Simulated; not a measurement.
Input and output of a self-consistent single point for ZnS (F-43m, 2 atoms in the cell) (unnamed code).

Level of theory: HSE06, default PAW files made with PBE (plane waves; the unnamed code).

```xyz
2
Lattice="0.0000 2.6799 2.6799 2.6799 0.0000 2.6799 2.6799 2.6799 0.0000" Properties=species:S:1:pos:R:3 pbc="T T T"
Zn     0.0000     0.0000     0.0000
S      1.3400     1.3400     1.3400
```

Reference input (self-consistent single point, DFT, HSE06, plane waves, default PAW files made with PBE): basis.ecutwfc = 30.9 Ry; kpoints.mp_grid.grid = 6 6 6; hamiltonian.xc = hse06; hamiltonian.pseudopotentials = {kind: paw} (the program's default PAW files); scf.occupations.method = fixed. This run's input differs from it in these lines:

Unnamed-code input:
```diff
@@ -12,3 +12,3 @@
   mp_grid:
-    grid: [6, 6, 6]
+    grid: [5, 5, 5]
 hamiltonian:
```

Output (repeated stretches shortened):

```
   [... inner SCF lines left out ...]
SCF 1 stopped early in 2 iterations: F = -4222.702457 eV  dr2 = 4.05e-4
Functional: x = pbe(κ = 0.804, μ = 0.2195149727645171) + 0.25 (exact − pbe) at short range (hse, ω = 0.20786987370883472 Å⁻¹), c = pbe(β = 0.06672455060314922); HSE06 as pw.x's `hse` composes it (authors' and Libxc's form: `xc: wpbeh`)
Exchange kernel: α = 0.2500, screened, ω = 0.2079 Å⁻¹, Wigner–Seitz truncation, v(0) = 1041.9629 eV·Å³, q-mesh 5×5×5, nearest image of the exchange supercell L = 18.95 Å, pair-density grid 15×15×15, without the augmentation charges, whose exchange [...]
SCF 2 stopped early in 6 iterations: F = -4223.383623 eV  dr2 = 1.30e-6
hybrid outer 1: dexx = +1.035e-2 eV, tail = 4.11e-5 eV
Exchange kernel: α = 0.2500, screened, ω = 0.2079 Å⁻¹, Wigner–Seitz truncation, v(0) = 1041.9629 eV·Å³, q-mesh 5×5×5, nearest image of the exchange supercell L = 18.95 Å, pair-density grid 15×15×15, without the augmentation charges, whose exchange [...]
SCF 3 converged in 4 iterations: F = -4223.383050 eV  dr2 = 4.89e-9
hybrid outer 2: dexx = +8.656e-7 eV, tail = 2.32e-8 eV, Δε = 4.28e-3 eV (about 1.27e-4 eV left of the loop's levels)
hybrid SCF converged: 2 outer / 10 inner (+2 warm-up), last move |dexx| = 8.66e-7 eV, tail = 2.32e-8 eV
Stability not checked (fock_operator)
Free energy (F): -4223.383050 eV
Frozen-core exchange: fock
Internal energy: -4223.383050 eV  (E = F + TS)
E sigma→0 (E₀):  -4223.383050 eV
Fermi energy:    5.373414 eV
--- Forces (eV/Å), atoms counted from 1 ---
  atom   1  Zn     0.00000000    -0.00000000     0.00000000
  atom   2  S     -0.00000000     0.00000000     0.00000000
--- Stress (GPa, compression-positive) ---
        3.023505       0.000000       0.000000
        0.000000       3.023505       0.000000
       -0.000000       0.000000       3.023505
  P = ⅓ Tr σ = 3.0235 GPa (30.235 kbar)
  The stress holds the Pulay correction. Without it, at fixed plane waves, as pw.x and ABINIT print it: P = 2.9100 GPa
```

The run converged, with 12 iterations in all over 3 SCF loops. Against the reference run the free energy rises by 3.3 meV/atom, the pressure moves little (2.97 to 3.02 GPa) and the gap on the mesh moves little (3.453 to 3.458 eV).

The starting cell comes from a database of computed structures (which also holds hypothetical and non-ambient phases and stackings), without a prior relaxation at this level. Its lattice was rescaled by a random factor within 2.5 % of one. With a pressure of about 3 GPa the cell is away from its equilibrium volume at this level. The unnamed code's pressure includes its estimate of the finite-basis (Pulay) stress.
